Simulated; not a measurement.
ZnO (P6_3mc), the program with PBE with spin-orbit coupling, rigid bands: Condition of this run: biaxial stress in the c plane of -6.6 GPa (compression positive) (the target of the relaxation). band gap 0.81 eV, N_c = 1.52e18 cm⁻³ and N_v = 7.64e19 cm⁻³ at 300 K, conductivity masses along y (a = (3.34, 0.00, 0.00) Å; b = (-1.67, 2.89, 0.00) Å; c = (0.00, 0.00, 5.03) Å) of 0.159 mₑ (electrons) and 1.78 mₑ (holes). Take k_BT = 0.02585 eV.

Problem. What thermal injection velocity √(2k_BT/πm) limits a ballistic channel along the direction named?

Solution. 1.35e7 cm/s for electrons and 4.03e6 cm/s for holes, a ratio of √(m_h/m_e) = 3.35, for dilute carriers.

Problem. Find the intrinsic carrier density and the intrinsic Fermi level.

Solution. n_i = √(N_c N_v) exp(−E_g/2k_BT) = 1.08e19 × exp(−15.67) = 1.7e12 cm⁻³. The level lies (k_BT/2) ln(N_v/N_c) = 51 meV from mid-gap (positive towards the conduction band). Each 0.1 eV added to the gap lowers n_i by a factor of 6.9.

Problem. A film of it is 5 nm thick, with its normal along the direction named. Estimate the confinement energies in an infinite well.

Solution. ħ²π²/(2m t²) = 0.376 eV·nm²/(m/mₑ × t²) gives 94.6 meV for electrons and 8.45 meV for holes, so the gap would widen to about 0.91 eV. Finite barriers and nonparabolic bands lower this, and with several valleys or bands the heaviest mass along the normal sets the lowest level, not this average.

Rigid, parabolic bands with the computed gap; masses take one relaxation time for all states. Geometry: cell and atoms relaxed with PBEsol.
